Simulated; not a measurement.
**Effect of biaxial strain −1.25 %, plane normal [111], relaxed out of plane on BaS**

The parent structure is BaS in the rock salt structure (space group Fm-3m, No. 225; a = 6.331 Å). Axes: x, y, z lie along the cube axes.

Perturbation: compressive biaxial strain of 1.25 % in the plane normal to [111], as in epitaxy on a mismatched substrate; the out-of-plane cell vector and the atoms relax.

Level of theory: PBEsol, PAW, cutoff 420 eV, scalar-relativistic without spin-orbit coupling. k-mesh 9×9×9 (Γ-centred); smearing 0.05 eV (Fermi–Dirac).

```tsv
quantity	base	changed	shift
volume per atom	31.73 Å³	31.31 Å³	-0.414 Å³
space group	Fm-3m (No. 225)	R-3m (No. 166)	–
shortest interatomic distance	3.166 Å	3.152 Å	-0.0134 Å
energy relative to the base (free energy F)	0 meV/atom	+2.3 meV/atom	+2.3 meV/atom
band gap	2.04 eV	1.99 eV	-0.05 eV
gap character	indirect, Γ → X	indirect, Γ → F	–
smallest direct gap	2.13 eV	2.07 eV	-0.055 eV
electron mass	1.3 mₑ along k, 0.32 mₑ across (at X)	1.3 mₑ along k, 0.32 mₑ across (at F)	–
valence-band top at Γ (three highest levels, from the VBM)	0.00, 0.00, 0.00 eV	0.00, 0.00, -0.06 eV	–
out-of-plane strain	–	+1.21 %	–
ratio −ε⊥/ε∥	–	0.97	–
mean in-plane stress (compression positive)	–	+0.9 GPa	–
```

Cost of the whole job for the changed cell (relaxation, final SCF and bands): roughly 21 core-seconds.

Effective masses come from finite differences of ±0.01 Å⁻¹. Along k means along the line from Γ to the band edge. Whether these cells are dynamically stable was not tested. Labels are those of the standard path for the cell's own space group.
